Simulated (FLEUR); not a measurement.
```yaml
crystal:
  lattice:
    - [-2.94984, 2.94984, 1.60458]
    - [2.94984, -2.94984, 1.60458]
    - [2.94984, 2.94984, -1.60458]
  atoms:
    - { symbol: Sn, position: [0.75000, 0.25000, 0.50000] }
    - { symbol: Sn, position: [0.00000, 0.00000, 0.00000] }
```

Level of theory: PBE, all-electron FLAPW (FLEUR), scalar-relativistic valence with spin-orbit coupling in second variation in FLEUR.

The set-up and first iterations of a FLEUR log for Sn (I4_1/amd, 2 atoms in the cell):

```
      Welcome to FLEUR        (www.flapw.de)
      MaX-Release 8.1          (www.max-centre.eu)

 ========== k-point set info ==========
 Selected k-point list: default-1
 k-point list type: mesh
 9 x 9 x 9
 Number of k points: 105

 ------------Calculation Setup---------------------------
           1           3           5           7          15          21          35         105
 Number of basis functions:          374
 Iteration:     1   Distance:       3.59092430 me/bohr^3
 Iteration:     2   Distance:       3.36186277 me/bohr^3
 Iteration:     3   Distance:       1.38710615 me/bohr^3
 Iteration:     4   Distance:       0.13461795 me/bohr^3
 Iteration:     5   Distance:       0.11136148 me/bohr^3
```

The run stops once the distance falls below 0.00001 me/bohr^3, or else after at most 60 iterations.

Question: How does the run end?

Answer: The run ended unconverged after 60 iterations. The distance stalls above the threshold of 0.00001 me/bohr^3, and "Run finished successfully" only means that the program ended normally. It gives no converged result for the task that was set. The log goes on:

```
   [... 51 lines left out ...]
 Iteration:    57   Distance:       0.00028404 me/bohr^3
 Iteration:    58   Distance:       0.00050423 me/bohr^3
 Iteration:    59   Distance:       0.00063571 me/bohr^3
 Iteration:    60   Distance:       0.00058551 me/bohr^3
 Run finished successfully
 Stop message:
   all done

[file out, last iteration]
             iter=     60
[...]
          total density-effective poten   -2.0469947092E+04
          total charge density-energy d   -3.3072939116E+02
 Updated energy parameters for spin:           1
[...]
 fermi energy and band-weighting factors:
   [... 8 lines left out ...]

[...]
FERMIE:
          first approx. to ef    (T=0)  :   0.269565 htr   (energy of the highest occ. eigenvalue)
          number of occ. states  (T=0)  :       2937
          first approx. to seigv (T=0)  : -19.054661 htr
          sum of weights of occ. states :  28.005487
          sum of semicore charge        :   0.000000 e
FERHIS:  Fermi-Energy by histogram:
          bandgap                     :   0.000000 htr
          charge neutrality (T=0)     :   0.010974    (zero if the highest occ. eigenvalue is "entirely" occupied)
     EF_NEWTON:  Adjust Fermi-Energy by Newton-Method.
   [... lines left out ...]
 Direct bandgap for spin            1 :    1.2966411820231616E-002  Htr
 ---->    free energy=                    -12358.2768071354 htr
   [... lines left out ...]
 ***** TOTAL FORCES ON ATOMS *****
 TOTAL FORCE FOR ATOM TYPE=  1  X=  2.787   Y=  0.000   Z= -0.758
                       FX_TOT= 0.000000 FY_TOT= 0.000000 FZ_TOT= 0.000000
No new postions, force convergence required= 0.00001; max force distance= 0.00000
---->    distance of charge densities for spin  1                 it=   60:     0.000586 me/bohr**3
GENERALIZED ANDERSON MIXING: alpha=   0.05000 History-length=3
     ******* it= 60  is completed********
```

The starting cell comes from a database of computed structures (which also holds hypothetical and non-ambient phases and stackings), without a prior relaxation at this level. Its lattice was rescaled by a random factor within 2.5 % of one. Values depend on the basis (sphere radii, cutoffs, local orbitals), which need not be converged.

The run was DFT, PBE, all-electron FLAPW (FLEUR), scalar-relativistic valence with spin-orbit coupling in second variation. Main settings of its input:

Kmax: 3.8 1/bohr
GmaxXC: 15.2 1/bohr
xcFunctional: pbe
jspins: 1
l_soc: T
mode: hist
fermiSmearingEnergy: 0.00499791 Htr
mesh (inpgen div1-3): 9 9 9
inpgen gamma flag: false
Gmax: 15.2 1/bohr
numbands: 0
maxIterBroyd: 15
